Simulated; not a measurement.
Voigt–Reuss–Hill bulk modulus of tetragonal perovskite PbTiO3 at several levels of theory

No measured value is used here.

```json
[
 {"level (code)": "LDA", "value (GPa)": "115", "cell (Å³/atom)": "12.05"},
 {"level (code)": "PBE", "value (GPa)": "…", "cell (Å³/atom)": "14.10"},
 {"level (code)": "r²SCAN", "value (GPa)": "73.0", "cell (Å³/atom)": "13.25"},
 {"level (code)": "HSE06", "value (GPa)": "68.6", "cell (Å³/atom)": "13.59"}
]
```

### Question
Complete the blanks.

### Answer

- PBE, value (GPa): 63.0

Density-functional levels without +SOC have no spin–orbit coupling. Each level is taken at its own relaxed cell. Cutoffs differ between the levels. The program's density-functional and Hartree–Fock values are scalar-relativistic unless marked +SOC, with PAW data made under PBE.
